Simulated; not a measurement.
Co2Si (Pnma, No. 62), treated with r²SCAN (plane waves, PAW).

Run with plane-wave cutoff 500 eV, 10×8×6 k mesh (along the axes of the cell as run), Fermi–Dirac smearing 0.05 eV, spin-polarised with parallel moments, scalar-relativistic PAW data made under PBE.

Cell (relaxed at this level):

Space group Pnma (No. 62); a = 4.8523 Å, b = 3.7042 Å, c = 6.9672 Å, α = β = γ = 90.00°

| atom | site | symmetry | x | y | z |
|---|---|---|---|---|---|
| Co | 4c | .m. | 0.0354 | 0.2500 | 0.2790 |
| Co | 4c | .m. | 0.1726 | 0.2500 | 0.9367 |
| Si | 4c | .m. | 0.2010 | 0.2500 | 0.6039 |

**Question.** What does this level give for the magnetic moment (largest site, within a sphere)?

**Answer.** 
- magnetic moment (largest site, within a sphere) = 1.07 μB

The run finds no gap.

Note: the magnetic order was assumed, not searched for or taken from measurement; the moments ended far under their starting size, a low-moment state that need not be the lowest.

Moments are spin moments.
